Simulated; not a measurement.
Base system: ZrO₂ (space group P2_1/c, No. 14; a = 5.1893 Å, b = 5.2418 Å, c = 5.3790 Å, α = 90.00°, β = 99.67°, γ = 90.00°).

(Cell as relaxed with PBE.)

Levels (PAW, earlier PAW set): PBE (420 eV, no SOC); r2SCAN (500 eV, no spin-orbit coupling).

Each level relaxes its own structure.

| base | PBE | r2SCAN |
|---|---|---|
| volume per atom | 12.02 Å³ | 11.80 Å³ |
| band gap | 3.66 eV | 4.16 eV |

Now apply this change: Mg takes the place of Zr on all its sites, then cell and atoms are relaxed.

```json
[
 {"quantity": "volume per atom", "PBE": "9.74 Å³", "r2SCAN": "___"},
 {"quantity": "band gap", "PBE": "zero", "r2SCAN": "___"},
 {"quantity": "space group", "PBE": "Fmmm (No. 69)", "r2SCAN": "___"}
]
```

### Question
Given the PBE results, estimate those of r2SCAN.

### Answer

- volume per atom, r2SCAN: 9.41 Å³
- band gap, r2SCAN: zero
- space group, r2SCAN: Fmmm (No. 69)

PBE's volume per atom lies 0.33 Å³ above r2SCAN's (3.5 %); the two agree on the band gap and space group. Neither level is exact; r2SCAN is the comparison here, not a measurement.

Stability against distortions was not tested. As relaxed here, MgO2 is a hypothetical phase, not in the database extracts checked. All final runs are without spin polarisation.
